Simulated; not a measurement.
Start from MoS₂ in the 3R-MoS2 type structure (space group R3m, No. 160; layered, stacked along the Cartesian z axis).

```
CELL_PARAMETERS angstrom
      1.58770     0.91666     6.19534
     -1.58770     0.91666     6.19534
      0.00000    -1.83332     6.19534
ATOMIC_POSITIONS crystal
  Mo 0.00000 0.00000 0.00000
  S  0.75029 0.75029 0.75029
  S  0.58300 0.58300 0.58300
```

Cartesian axes are those of the cell as printed.

Computed with r2SCAN+rVV10, no spin-orbit coupling, earlier PAW set.

For the base:

The band gap is 1.02 eV, the width of the top valence band is 1.81 eV and the smallest direct gap is 1.79 eV. The gap character is indirect, T → k = (0.167, -1/2, -0.167) in the run's primitive reciprocal basis.

The change: biaxial strain −2.91 %, plane normal [001], relaxed out of plane (Cartesian); in-plane vectors clamped, the third vector and the atoms free.

What does the calculation give for the in-plane stress after the change?

The mean in-plane stress (compression positive) amounts to +9.2 GPa.

What happens to the band gap?

The band gap increases by 0.164 eV (1.02 eV → 1.19 eV).

What does the calculation give for the width of the top valence band after the change?

The width of the top valence band decreases by 0.19 eV (1.81 eV → 1.62 eV).

What does the calculation give for the smallest direct gap after the change?

The smallest direct gap increases by 0.38 eV to 2.17 eV.

What does the calculation give for the gap character after the change?

The gap character goes from indirect, T → k = (0.167, -1/2, -0.167) in the run's primitive reciprocal basis to indirect, T → Γ–S₀ (56 % along).

No phonon test of stability was made.
